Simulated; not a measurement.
Consider the following.

```xyz
4
Lattice="3.6985 0.0000 0.0000 -1.8493 3.2030 0.0000 0.0000 0.0000 8.3967" Properties=species:S:1:pos:R:3 pbc="T T T"
Se     1.8493     1.0677     1.8076
Ga     0.0000     2.1354     2.9917
Ga     0.0000     2.1354     5.4050
Se     1.8493     1.0677     6.5892
```

No spin polarisation.

The values are results of PBEsol-D3(BJ), spin-orbit coupling left out, not measurements. Γ-centred 10×10×4 mesh, Fermi–Dirac width 0.05 eV.

Task: Predict the gap character and band gap.

Result: The gap character (in this cell's own zone, which can be folded) comes out as indirect, H–A (87 % along) → A and the band gap is 1.35 eV.

No phonon test of stability was made. The cell was made from GaSe in the beta-GaS type structure (space group P6_3/mmc, No. 194; layered, stacked along the Cartesian z axis) by this change: the layers are restacked (one layer a cell, next layer not shifted, start P-6m2; a/√3 is a third of the long diagonal of a hexagonal layer's cell, and shifts in brackets are in units of the in-plane vectors) and relaxed.
